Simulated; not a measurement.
# A computed series for PbTiO3: carrier doping

Take PbTiO3 (space group P4mm, No. 99) as the base.

```xyz
5
Lattice="3.8390 0.0000 0.0000 0.0000 3.8390 0.0000 0.0000 0.0000 4.7815" Properties=species:S:1:pos:R:3 pbc="T T T"
Ti     1.9195     1.9195     2.3002
Pb     0.0000     0.0000     0.1916
O      1.9195     1.9195     4.0402
O      1.9195     0.0000     1.7689
O      0.0000     1.9195     1.7689
```

Carriers are added at fixed cell with a uniform background; the Fermi–Dirac width is that of 300 K.

All numbers come from PBE (PAW; 420 eV plane waves; no spin-orbit coupling).

Notes on the quantities. Fermi level from band edge: Fermi level relative to the doped band's edge (positive inside the band; to 0.05 eV).

```csv
electron density (10^21 cm⁻³),Fermi level from band edge (eV)
3,0.35
7,?
10,0.80
20,1.10
```

Q: Fit E_F = C n^s, fitted as a line in log–log form (a parabolic band gives s = 2/3) to the rows shown and predict the withheld row.

A: Least squares on the printed values gives C = 0.18 eV, s = 0.61 (largest residual 0.05 eV); this predicts 0.60 eV, and the run gives 0.55 eV, in agreement.

Charged cell with a jellium background: band edges are those of the host's band count, energies are not comparable with the neutral cell, and many-body gap narrowing is missing. No phonon test of stability was made. The final runs are not spin-polarised.
